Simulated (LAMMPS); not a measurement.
Atomistic model of a symmetric tilt boundary about [1-10] in ZnSe (zinc blende), boundary plane (112) of one grain on (-1-12) of the other.

Model: classical force field (static), pair style sw, file CdTeZnSeHgS0.sw, run in LAMMPS.

The boundary energy (lowest found) is 1.15 J/m² and the excess volume is 0.53 Å. The Σ is 3 and the rotation about the axis comes out as 70.53 °. The disorientation (full cubic symmetry) is 60.00 °. The largest excess energy of an atom comes out as 1.1 eV and the lattice constant at 0 K comes out as 5.669 Å. The cost is very roughly 60 core-seconds.

Potential: file CdTeZnSeHgS0.sw of the LAMMPS distribution; its header cites Zhou, Ward, Martin, van Swol, Cruz-Campa, and D. Zubia, Phys. Rev. B, 88, 085309 (2013).

Caution: in zinc blende a boundary also has a polarity, which the axes of the two grains fix.
